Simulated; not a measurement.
**Spinel ZnAl₂O₄**

All values below come from Hartree–Fock (PAW).

Settings: plane-wave cutoff 460 eV, 6×6×6 k mesh, Fermi–Dirac smearing 0.01 eV, scalar-relativistic PAW data made under PBE.

Cell: measured lattice: a = 8.0883 Å, b = 8.0883 Å, c = 8.0883 Å, α = 90.00°, β = 90.00°, γ = 90.00°.

- band gap = 15.19 eV (direct)

Note: cell and atoms aren't relaxed at this level (largest force component 0.16 eV/Å, pressure -2.4 GPa).

Computed values are for the static lattice.

Computing time: around 14 core-minutes (rough).
